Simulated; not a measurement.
**Hypothetical Fmmm Ga, point defects**

Take a 12-atom supercell of Ga (space group Fmmm, No. 69; conventional cell a = 2.743 Å, b = 5.060 Å, c = 10.259 Å; a hypothetical phase, not in the database extracts checked) at its relaxed geometry as the base.

One neutral defect a cell, atoms relaxed at fixed cell.

The values are results of r2SCAN+rVV10, no SOC, not measurements.

```json
[
 {"change": "perfect supercell", "largest displacement of a host atom from its site in the perfect cell": "–", "pressure": "0.0 GPa"},
 {"change": "Al on a Ga site, symmetric start", "largest displacement of a host atom from its site in the perfect cell": "0.09 Å", "pressure": "-0.4 GPa"},
 {"change": "Tl on a Ga site", "largest displacement of a host atom from its site in the perfect cell": "?", "pressure": "?"},
 {"change": "Li interstitial (started 1.96 Å from the nearest host atom)", "largest displacement of a host atom from its site in the perfect cell": "1.15 Å", "pressure": "?"}
]
```

Task: Complete the table.

Result: 
- Tl on a Ga site, largest displacement of a host atom from its site in the perfect cell: 0.95 Å
- Tl on a Ga site, pressure: 5.1 GPa
- Li interstitial (started 1.96 Å from the nearest host atom), pressure: 7.4 GPa

The cell is small, so the values are those of an ordered compound at a high defect concentration; dilute-limit values will differ. Defects with a symmetric start kept the site's symmetry and may sit on a saddle; the others started slightly shaken. The perfect supercell was not shaken, so it may itself be unstable: host displacements near 1 Å may then show the host rearranging, not just the strain around the defect, and the shaken rows don't compare directly with the symmetric one. The base started in Cmce and relaxed to Fmmm at this level.
